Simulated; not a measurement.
Consider a 16-atom cell of Zn(S,O) started in the zinc blende structure, site fractions S 0.875, O 0.125, short-range order -0.14 among the nearest mixed sites (0 is random, a negative value favours unlike neighbours), space group F-43m at the end, an ordered arrangement that its symmetry holds. Its start:

```yaml
crystal:
  lattice:
    - [0.00000, 5.35174, 5.35174]
    - [5.35174, 0.00000, 5.35174]
    - [5.35174, 5.35174, 0.00000]
  atoms:
    - { symbol: Zn, position: [0.01245, 0.01245, 0.96266] }
    - { symbol: Zn, position: [0.01245, 0.01245, 0.51245] }
    - { symbol: Zn, position: [0.00087, 0.49971, 0.99971] }
    - { symbol: Zn, position: [0.01245, 0.46266, 0.51245] }
    - { symbol: Zn, position: [0.49971, 0.00087, 0.99971] }
    - { symbol: Zn, position: [0.46266, 0.01245, 0.51245] }
    - { symbol: Zn, position: [0.49971, 0.49971, 0.99971] }
    - { symbol: Zn, position: [0.49971, 0.49971, 0.50087] }
    - { symbol: S, position: [0.12187, 0.12187, 0.12813] }
    - { symbol: O, position: [0.12500, 0.12500, 0.62500] }
    - { symbol: S, position: [0.12187, 0.62813, 0.12813] }
    - { symbol: S, position: [0.12187, 0.62813, 0.62187] }
    - { symbol: S, position: [0.62813, 0.12187, 0.12813] }
    - { symbol: S, position: [0.62813, 0.12187, 0.62187] }
    - { symbol: S, position: [0.62500, 0.62500, 0.12500] }
    - { symbol: S, position: [0.62813, 0.62813, 0.62187] }
```

The mixing enthalpy is taken against the end members in the zinc blende type (which need not be the stable form of ZnO), relaxed in the same cell and mesh.

Calculation: PBE (plane waves to 420 eV, PAW). Scalar-relativistic, without spin–orbit coupling; PBE gaps are too small against experiment. Its k-point mesh 4×4×4, Fermi–Dirac width 0.01 eV.

### Question
Predict the alloy's volume, bond lengths, mixing enthalpy and gap.

### Answer
- volume per atom: 19.06 Å³
- S–Zn bonds (within 1.22 times the sum of covalent radii): 2.347 Å on average, from 2.318 to 2.382 (28)
- O–Zn bonds (within 1.22 times the sum of covalent radii): 2.108 Å on average, from 2.108 to 2.108 (4)
- mixing enthalpy per site of the mixed sublattice: 94 meV
- departure of the mean lattice parameter from Vegard's line: under 0.15 %, inside the noise of the relaxations
- PBE gap over the mesh and listed points off it: 0.92 eV
